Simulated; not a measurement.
Take GaN in the zinc blende structure (space group F-43m, No. 216; a = 4.549 Å) as the base. Axes: x, y, z lie along the cube axes.

All numbers come from PBE (PAW; 420 eV plane waves; no spin-orbit coupling).

Base values:

```
Property                            Result
---------------------  -------------------
Pressure                          0.00 GPa
Valence-band top at Γ  0.00, 0.00, 0.00 eV
```

Perturbation: compressive biaxial strain of 0.42 % in the plane normal to [111], as in epitaxy on a mismatched substrate; the out-of-plane cell vector and the atoms relax.

Q: What happens to the pressure?

A: The pressure (mean of the normal stresses, compression positive) goes from zero to 1.17 GPa.

Q: Estimate the effect on the valence-band top at Γ.

A: The valence-band top at Γ (three highest levels, from the VBM) becomes 0.00, 0.00, -0.04 eV (base: 0.00, 0.00, 0.00 eV).

The levels and masses belong to the bands next to the band gap. Stability against distortions was not tested. This is not the structure that GaN has at room temperature and ambient pressure.
